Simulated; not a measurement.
Consider CuAu (space group P4/mmm, No. 123; a = 2.8815 Å, c = 3.6148 Å).

Method: PBE, no spin-orbit coupling.

Base values:

| Property | Result |
|---|---|
| c/a ratio | 1.254 |
| Volume per atom | 15.01 Å³ |

The change: a hydrostatic pressure of 4.5 GPa.

**Question.** What does the calculation give for the c/a ratio after the change?

**Answer.** The c/a ratio decreases by 0.006, from 1.254 to 1.248.

**Question.** What does the calculation give for the volume per atom after the change?

**Answer.** The volume per atom decreases by 0.44 Å³, from 15.01 Å³ to 14.57 Å³.

Load acts through the strain it causes; cell and atoms are relaxed under it. Whether these cells are dynamically stable was not tested. The final runs are not spin-polarised.
